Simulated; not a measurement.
## Response to strain in Re

Base system: Re in the hcp (Mg type) structure (space group P6_3/mmc, No. 194; a = 2.7764 Å, c = 4.4809 Å; relaxed with 0.1 eV smearing). Axes: x lies along a and z along c of the hexagonal cell.

Strains are applied to the cell and any free atomic positions relax.

Level of theory: plane-wave PAW DFT at the PBE level (unnamed code 420 eV), spin-orbit coupling left out.

Candidates:
(a) uniaxial strain ε_zz = +2.00 %
(b) uniaxial strain ε_zz = −1.00 %
(c) uniaxial strain ε_zz = −3.00 %

Notes on the quantities. energy relative to the base: free energy F.

Problem. Order them by energy relative to the base, lowest first.

Solution. (b) uniaxial strain ε_zz = −1.00 % (+3.1 meV/atom), (a) uniaxial strain ε_zz = +2.00 % (+12 meV/atom), (c) uniaxial strain ε_zz = −3.00 % (+29 meV/atom)

Stability against distortions was not tested. The final runs are not spin-polarised.
